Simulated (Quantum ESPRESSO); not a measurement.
# Quantum ESPRESSO run on AgAsS (Pnma, 12 atoms in the cell): self-consistent single point

Method: PBEsol, GBRV 1.5 ultrasoft (PBESOL) pseudopotentials (plane waves; Quantum ESPRESSO).

This input was run:

```fortran
&CONTROL
  calculation = 'scf'
  prefix = 'agass'
  outdir = './out'
  pseudo_dir = './'
  verbosity = 'high'
  tprnfor = .true.
  tstress = .true.
/
&SYSTEM
  ibrav = 8
  celldm(1) = 23.33930061
  celldm(2) = 0.3274635634
  celldm(3) = 0.5019009563
  nat = 12
  ntyp = 3
  ecutwfc = 40
  ecutrho = 320
  occupations = 'smearing'
  smearing = 'fd'
  degauss = 0.0073499
/
&ELECTRONS
  conv_thr = 1.0e-11
  mixing_beta = 0.4
/
ATOMIC_SPECIES
Ag   107.8682  ag_pbesol_v1.4.uspp.F.UPF
As    74.9216  as_pbesol_v1.uspp.F.UPF
S     32.0600  s_pbesol_v1.4.uspp.F.UPF
ATOMIC_POSITIONS {angstrom}
Ag   10.27003954    1.01109500    5.79022868
Ag    2.08058646    3.03328500    0.40856232
Ag    8.25589946    3.03328500    2.69083318
Ag    4.09472654    1.01109500    3.50795782
As    6.03735651    1.01109500    5.35978464
As    6.31326949    3.03328500    0.83900636
As    0.13795649    3.03328500    2.26038914
As   12.21266951    1.01109500    3.93840186
S     1.92459805    1.01109500    4.94260600
S    10.42602795    3.03328500    1.25618500
S     4.25071495    3.03328500    1.84321050
S     8.09991105    1.01109500    4.35558050
K_POINTS {automatic}
2 7 5  0 0 0
```

Output, abridged:

```
     G-vector sticks info
     --------------------
     sticks:   dense  smooth     PW     G-vecs:    dense   smooth      PW
     Sum        4543    2279    651               201989    71417   10903

     bravais-lattice index     =            8
     lattice parameter (alat)  =      23.3393  a.u.
     unit-cell volume          =    2089.5103 (a.u.)^3
     number of atoms/cell      =           12
     number of atomic types    =            3
     number of electrons       =       120.00
     number of Kohn-Sham states=           72
     kinetic-energy cutoff     =      40.0000  Ry
     charge density cutoff     =     320.0000  Ry
     scf convergence threshold =      1.0E-11
     mixing beta               =       0.4000
     number of iterations used =            8  plain     mixing
     Exchange-correlation= SLA  PW   PSX  PSC
                           (   1   4  10   8   0   0   0)

     crystal axes: (cart. coord. in units of alat)
               a(1) = (   1.000000   0.000000   0.000000 )
               a(2) = (   0.000000   0.327464   0.000000 )
               a(3) = (   0.000000   0.000000   0.501901 )

     reciprocal axes: (cart. coord. in units 2 pi/alat)
               b(1) = (  1.000000  0.000000  0.000000 )
               b(2) = (  0.000000  3.053775  0.000000 )
               b(3) = (  0.000000  0.000000  1.992425 )

     ./ag_pbesol_v1.4.uspp.F.UPF
     Pseudo is Ultrasoft + core correction, Zval = 19.0
     Using radial grid of  887 points,  6 beta functions with:
     Q(r) pseudized with  6 coefficients,  rinner =    1.300   1.300   1.300
                                                       1.300   1.300

     ./as_pbesol_v1.uspp.F.UPF
     Pseudo is Ultrasoft + core correction, Zval =  5.0
     Using radial grid of  875 points,  6 beta functions with:
     Q(r) pseudized with  8 coefficients,  rinner =    1.300   1.300   1.300
   [... lines left out ...]
         5        As     tau(   5) = (  0.4888300  0.2500000  0.8646500  )
         6        As     tau(   6) = (  0.5111700  0.7500000  0.1353500  )
         7        As     tau(   7) = (  0.0111700  0.7500000  0.3646500  )
         8        As     tau(   8) = (  0.9888300  0.2500000  0.6353500  )
         9        S      tau(   9) = (  0.1558300  0.2500000  0.7973500  )
        10        S      tau(  10) = (  0.8441700  0.7500000  0.2026500  )
        11        S      tau(  11) = (  0.3441700  0.7500000  0.2973500  )
        12        S      tau(  12) = (  0.6558300  0.2500000  0.7026500  )

     number of k points=    24  Fermi-Dirac smearing, width (Ry)=  0.0073
                       cart. coord. in units 2pi/alat
        k(    1) = (   0.0000000   0.0000000   0.0000000), wk =   0.0285714
        k(    2) = (   0.0000000   0.0000000   0.3984850), wk =   0.0571429
        k(    3) = (   0.0000000   0.0000000   0.7969700), wk =   0.0571429
   [... 21 lines left out ...]

     Dense  grid:   201989 G-vectors     FFT dimensions: ( 144,  48,  72)

     Smooth grid:    71417 G-vectors     FFT dimensions: (  96,  32,  48)

     Initial potential from superposition of free atoms

     starting charge     117.9988, renormalised to     120.0000
     Self-consistent Calculation

     iteration #  1     ecut=    40.00 Ry     beta= 0.40
     Davidson diagonalization with overlap

---- Real-time Memory Report at c_bands before calling an iterative solver
           698 MiB given to the printing process from OS
           377 MiB allocation reported by mallinfo(arena+hblkhd)
------------------
     ethr =  1.00E-02,  avg # of iterations =  2.9

     total energy              =   -1436.06014478 Ry
     estimated scf accuracy    <       5.21291905 Ry

     iteration #  2     ecut=    40.00 Ry     beta= 0.40
     Davidson diagonalization with overlap

---- Real-time Memory Report at c_bands before calling an iterative solver
           991 MiB given to the printing process from OS
           406 MiB allocation reported by mallinfo(arena+hblkhd)
------------------
     ethr =  4.34E-03,  avg # of iterations =  2.0

     total energy              =   -1437.94248147 Ry
     estimated scf accuracy    <       2.04422575 Ry

     iteration #  3     ecut=    40.00 Ry     beta= 0.40
   [... lines left out ...]
------------------
     ethr =  1.70E-03,  avg # of iterations =  2.0

     total energy              =   -1438.13921652 Ry
     estimated scf accuracy    <       0.12986916 Ry

   [... 10 blocks of this kind left out ...]

     iteration # 14     ecut=    40.00 Ry     beta= 0.40
     Davidson diagonalization with overlap

---- Real-time Memory Report at c_bands before calling an iterative solver
          1020 MiB given to the printing process from OS
           423 MiB allocation reported by mallinfo(arena+hblkhd)
------------------
     ethr =  2.73E-13,  avg # of iterations =  3.8

     total energy              =   -1438.16155370 Ry
     estimated scf accuracy    <          1.2E-11 Ry

     iteration # 15     ecut=    40.00 Ry     beta= 0.40
     Davidson diagonalization with overlap

---- Real-time Memory Report at c_bands before calling an iterative solver
          1020 MiB given to the printing process from OS
           423 MiB allocation reported by mallinfo(arena+hblkhd)
------------------
     ethr =  1.00E-13,  avg # of iterations =  1.8
     End of self-consistent calculation

          k = 0.0000 0.0000 0.0000 (  8915 PWs)   bands (ev):

   -84.9315 -84.9315 -84.9315 -84.9315 -48.4946 -48.4946 -48.4946 -48.4945
   -48.4336 -48.4335 -48.4333 -48.4331 -48.4201 -48.4199 -48.4199 -48.4198
    -7.9511  -7.8304  -7.1660  -7.0447  -5.1324  -5.1208  -3.0370  -2.7775
     0.9760   1.0988   1.2606   1.3904   1.6174   1.6182   1.6598   1.6761
     1.7309   1.8951   2.0097   2.0265   2.0451   2.0978   2.4861   2.5531
     2.5718   2.5763   2.6618   2.6728   2.6943   2.7250   3.0548   3.1199
     3.3400   3.3743   3.4598   3.7022   3.7823   4.4163   4.8093   5.5647
     5.6413   5.9229   6.1201   6.1615   6.2534   6.2892   6.9889   8.1271
     8.3785   8.3901   8.6722   8.8847   9.9695  10.0873  10.1172  10.3025

     occupation numbers
     1.0000   1.0000   1.0000   1.0000   1.0000   1.0000   1.0000   1.0000
     1.0000   1.0000   1.0000   1.0000   1.0000   1.0000   1.0000   1.0000
     1.0000   1.0000   1.0000   1.0000   1.0000   1.0000   1.0000   1.0000
     1.0000   1.0000   1.0000   1.0000   1.0000   1.0000   1.0000   1.0000
     1.0000   1.0000   1.0000   1.0000   1.0000   1.0000   1.0000   1.0000
     1.0000   1.0000   1.0000   1.0000   1.0000   1.0000   1.0000   1.0000
     1.0000   1.0000   1.0000   1.0000   1.0000   1.0000   1.0000   0.9987
     0.9972   0.9556   0.7500   0.6647   0.4414   0.3559   0.0005   0.0000
     0.0000   0.0000   0.0000   0.0000   0.0000   0.0000   0.0000   0.0000

          k = 0.0000 0.0000 0.3985 (  8945 PWs)   bands (ev):

   -84.9315 -84.9315 -84.9315 -84.9315 -48.4947 -48.4947 -48.4945 -48.4945
   -48.4337 -48.4335 -48.4333 -48.4332 -48.4201 -48.4201 -48.4200 -48.4198
    -7.9150  -7.8138  -7.1735  -7.0804  -5.1723  -5.1597  -2.9712  -2.7612
     0.8891   1.0231   1.1709   1.5453   1.5788   1.5963   1.6356   1.6915
     1.7139   1.8643   1.8965   1.9943   2.1600   2.3201   2.5136   2.5457
     2.5461   2.5784   2.6527   2.6627   2.6840   2.6931   3.0829   3.2445
     3.2716   3.4865   3.5384   3.5710   4.1244   4.6820   4.8639   5.1465
     5.4387   5.5333   5.8975   6.1056   6.2775   6.6833   7.0167   8.0156
   [... lines left out ...]
     the Fermi energy is     6.2299 ev
!    total energy              =   -1438.16155370 Ry
   [... lines left out ...]

     convergence has been achieved in  15 iterations

     Forces acting on atoms (cartesian axes, Ry/au):

     atom    1 type  1   force =    -0.00123567    0.00000000    0.00403220
     atom    2 type  1   force =     0.00123567    0.00000000   -0.00403220
     atom    3 type  1   force =     0.00123567    0.00000000    0.00403220
     atom    4 type  1   force =    -0.00123567   -0.00000000   -0.00403220
     atom    5 type  2   force =     0.01122658    0.00000000    0.00196774
     atom    6 type  2   force =    -0.01122658    0.00000000   -0.00196774
     atom    7 type  2   force =    -0.01122658    0.00000000    0.00196774
     atom    8 type  2   force =     0.01122658    0.00000000   -0.00196774
     atom    9 type  3   force =    -0.00456802    0.00000000    0.00117449
     atom   10 type  3   force =     0.00456802    0.00000000   -0.00117449
     atom   11 type  3   force =     0.00456802    0.00000000    0.00117449
     atom   12 type  3   force =    -0.00456802    0.00000000   -0.00117449

     Total force =     0.026072     Total SCF correction =     0.000003

          total   stress  (Ry/bohr**3)                   (kbar)     P=      -61.06
  -0.00044646   0.00000000   0.00000000          -65.68        0.00        0.00
   0.00000000  -0.00036432   0.00000000            0.00      -53.59        0.00
   0.00000000   0.00000000  -0.00043446            0.00        0.00      -63.91

   JOB DONE.
```

The run converged in 15 iterations.

The starting cell comes from a database of computed structures (which also holds hypothetical and non-ambient phases and stackings), without a prior relaxation at this level. Its lattice was rescaled by a random factor within 2.5 % of one. With a pressure of about -6 GPa the cell is away from its equilibrium volume at this level. The run gives no clean gap (levels at the Fermi energy touch, overlap or are partly filled at this smearing), which alone does not show that the compound is a metal.

Cost on one core of a shared machine: roughly 9 min.
